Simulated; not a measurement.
## BaTiO₃: holes 3.0×10^21 cm⁻³

The reference is BaTiO$_{3}$ (space group P4mm, No. 99; a = 3.972 Å, c = 4.113 Å).

The change: 0.195 holes added to each cell, a density of 3.0×10^21 cm⁻³, with a uniform compensating background at fixed cell and a 300 K Fermi–Dirac width.

Method: Kohn–Sham DFT with the r2SCAN functional, run with PAW and 500 eV plane waves, no spin-orbit coupling. Settings: 12×12×11 k-points, 0.0259 eV Fermi–Dirac smearing.

```csv
quantity,base,changed,shift
gap between the host's bands,2.23 eV,2.40 eV,+0.17 eV
gap character,"indirect, A → Γ","indirect, A → Γ",–
largest internal atomic displacement,–,0.006 Å,–
Fermi level relative to the doped band's edge (positive inside the band; to 0.05 eV),–,+0.25 eV,–
```

Final structure:

```yaml
crystal:
  lattice:
    - [3.97219, 0.00000, 0.00000]
    - [0.00000, 3.97219, 0.00000]
    - [0.00000, 0.00000, 4.11302]
  atoms:
    - { symbol: Ti, position: [0.50000, 0.50000, 0.45379] }
    - { symbol: Ba, position: [0.00000, 0.00000, 0.93267] }
    - { symbol: O, position: [0.50000, 0.50000, 0.89418] }
    - { symbol: O, position: [0.50000, 0.00000, 0.41269] }
    - { symbol: O, position: [0.00000, 0.50000, 0.41269] }
```
Cell charge +0.194689.

Carriers are added with a uniform compensating background; total energy and stress of such cells depend on the potential's zero and are not compared. Relaxations keep the symmetry of their start, so a distortion to a lower symmetry or another phase is not found. No spin polarisation for BaTiO3.
